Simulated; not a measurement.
The parent structure is SnTe in the rock salt structure (space group Fm-3m, No. 225; a = 6.235 Å). Axes: x, y, z lie along the cube axes.

Computed with LDA (PAW; 420 eV plane waves; without spin-orbit coupling).

Now apply this change: biaxial strain +0.83 %, plane normal [111], relaxed out of plane (Cartesian); in-plane vectors clamped, the third vector and the atoms free.

Estimate the effect on the energy relative to the base.

The energy rises by 0.9 meV/atom.

Predict the new out-of-plane strain.

The out-of-plane strain comes out as -0.86 %.

No phonon test of stability was made.
